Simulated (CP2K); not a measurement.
## A short convergence ladder for ZnS (R3m, 2 atoms in the cell)

```
ZnS
1.0
    3.84457     0.00000     0.00000
    1.92229     3.32950     0.00000
    1.92229     1.10983     3.13908
Zn S
1 1
Direct
  0.00531   0.00531   0.00531
  0.25000   0.25000   0.25000
```

Base method: PBE, GPW, DZVP-MOLOPT-SR-GTH basis, GTH-PBE potentials (GTH_POTENTIALS) run with CP2K.

Base settings: CUTOFF = 600 Ry; REL_CUTOFF = 60 Ry; SMEAR/METHOD = FERMI_DIRAC; ELECTRONIC_TEMPERATURE = 232.09 K; KPOINTS/SCHEME = MONKHORST-PACK 4 4 4; GAMMA_CENTERED = T; XC_FUNCTIONAL = PBE; Zn/BASIS_SET = DZVP-MOLOPT-SR-GTH; Zn/POTENTIAL = GTH-PBE-q12; S/BASIS_SET = DZVP-MOLOPT-SR-GTH.

**The width of Fermi-Dirac smearing**

The mesh stays at the base's, so the ladder's end is converged at best in this setting alone.

Only quantities that move along the ladder and can be compared are tabulated.

| ELECTRONIC_TEMPERATURE | free energy less the last step's (meV/atom) | pressure (GPa) | largest difference of a force vector from the last step's (eV/Å) |
|---|---|---|---|
| 11604.5 K | -208.74 | 3.63 | 0.024 |
| 5802.26 K | -12.09 | 1.24 | 0.003 |
| 2320.9 K | -0.09 | 0.91 | 0.000 |
| 1160.45 K | 0.00 | 0.90 | 0.000 |

Widest ELECTRONIC_TEMPERATURE that holds the pressure within 0.1 GPa of the last step, with all finer ones: 2320.9 K; the step before is off by 0.34 GPa.

Widest ELECTRONIC_TEMPERATURE that holds the free energy within 1 meV/atom of the last step, with all finer ones: 2320.9 K; the step before is off by 12 meV/atom.

Widest ELECTRONIC_TEMPERATURE that holds the forces within 0.01 eV/Å of the last step, with all finer ones: 5802.26 K; the step before is off by 0.024 eV/Å.

On the base run: the starting cell has typed, rounded lattice constants, without a prior relaxation at this level. Its lattice was rescaled by up to half a per cent. One atom was moved a little off its site on purpose. Values carry the incompleteness of an atom-centred basis.
